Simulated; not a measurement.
**By hand: energy of one form of SiO2 over another**

We look at the energy of one form of SiO2 over another. The value is E(A) − E(B), in meV per atom.

A: SiO2 (Pbcn), 12 atoms in the cell.
```yaml
crystal:
  lattice:
    - [-4.11406, 0.00000, 0.00000]
    - [0.00000, 0.00000, -4.52551]
    - [0.00000, -5.08087, 0.00000]
  atoms:
    - { symbol: Si, position: [0.50000, 0.25000, 0.65190] }
    - { symbol: Si, position: [0.50000, 0.75000, 0.34810] }
    - { symbol: Si, position: [0.00000, 0.75000, 0.84810] }
    - { symbol: Si, position: [0.00000, 0.25000, 0.15190] }
    - { symbol: O, position: [0.73092, 0.42011, 0.38239] }
    - { symbol: O, position: [0.26908, 0.57989, 0.61761] }
    - { symbol: O, position: [0.76908, 0.92011, 0.11761] }
    - { symbol: O, position: [0.23092, 0.07989, 0.88239] }
    - { symbol: O, position: [0.23092, 0.57989, 0.11761] }
    - { symbol: O, position: [0.76908, 0.42011, 0.88239] }
    - { symbol: O, position: [0.26908, 0.07989, 0.38239] }
    - { symbol: O, position: [0.73092, 0.92011, 0.61761] }
```

B: SiO2 (rutile, P4₂/mnm), 6 atoms in the cell. Conventional cell: a = b = 4.2357 Å, c = 2.6900 Å, α = β = γ = 90.00°.

Setting: static, neutral cells (PAW) whose structures rest at the PBE level. The program runs with its PAW set soft_1. Other levels take these structures. The lattices are those relaxed with PBE, so at other levels the solids can be strained, which adds to the spread. A dispersion term (D3(BJ), or D4 for r2SCAN) was computed beside these levels and is taken off wherever the name lacks it. No phonons were computed, so the higher form may be unstable once its symmetry is let go.

Total energies of the cells in eV, at zero smearing width. They compare only within one column; the weights balance every element.

```
cell              atoms  weight       r2SCAN          LDA
----------------  -----  ------  -----------  -----------
A: SiO2 (Pbcn)       12      +1  -7117.90569  -6890.10167
B: SiO2 (rutile)      6      −2  -3559.29865  -3445.34807
```

r2SCAN: (-7117.90569) − 2 × (-3559.29865) = 0.692 eV; dividing by 12 atoms gives 58 meV/atom.

LDA: (-6890.10167) − 2 × (-3445.34807) = 0.594 eV; dividing by 12 atoms gives 50 meV/atom.

What follows from the r2SCAN value: Against the thermal energy at 300 K, k_BT = 25.9 meV, the difference of 57.6 meV per atom is 2.2 k_BT. To turn the order at 1000 K, where k_BT = 86.2 meV, the higher one would need 0.67 k_B per atom more entropy.
